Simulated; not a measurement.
**Point defect Ag vacancy + Cl vacancy (V_Ag+V_Cl) in rock-salt AgCl**

Calculation: PBE, PAW (plane waves to 420 eV). The supercell holds 64 host sites (2×2×2 repeats of a cell of 8 atoms), with a 2×2×2 shifted k-point sampling for the final energies. Sites at the start: the Ag site; Cl 2.81 Å away. Charged cells carry a point-charge image correction with potential alignment at far atoms. Dielectric constants: PBE linear response of the host. Host gap at this level: 0.92 eV. A cell of this size leaves errors of a few tenths of an eV. Levels are measured in PBE's own, too narrow, gap. Spin–orbit coupling is left out. Each state is the lowest found from its start.

Formation energies E_f are given with the Fermi level at the valence-band maximum. Chemical conditions: Ag-rich (Δμ(Ag) = 0.00 eV, Δμ(Cl) = -0.90 eV; only phases computed here count, gases as isolated molecules at 0 K); Cl-rich (Δμ(Ag) = -0.90 eV, Δμ(Cl) = 0.00 eV; only phases computed here count, gases as isolated molecules at 0 K). Reference phases: Ag: fcc Ag, Cl: Cl2 molecule in a box.

The name describes the start.

Charges with a result: +1, 0, −1. Others weren't obtained, and one of them could lie lower, also by skipping a charge.

```csv
charge,moment (μB),point group,largest move off a lattice site (Å),image correction with alignment (eV),"E_f, Ag-rich (eV)","E_f, Cl-rich (eV)"
+1*,quenched,–,0.52,–,–,–
0,not spin-polarised,C1,0.46,0.00,0.36,0.36
−1*,quenched,–,0.37,–,–,–
```

* At this level the carrier isn't localised at the defect: at charge +1 holes occupy the valence band; at charge −1 electrons occupy the conduction band. Such a state is shallow or no state of the defect, and this cell gives it no level.

Point groups are those of the whole cell at tolerances of 0.03 and 0.1 Å ("near" where only the looser one holds); none is given for unsettled states.

Starting moments that weren't kept: charge +1 began with 1 μB and ended with 0.0; charge −1 began with 1 μB and ended with 0.0.

Flagged in the runs: a doubtful potential alignment, a strain field that reaches the edge of the cell.

All states together cost roughly 5 core-hours.
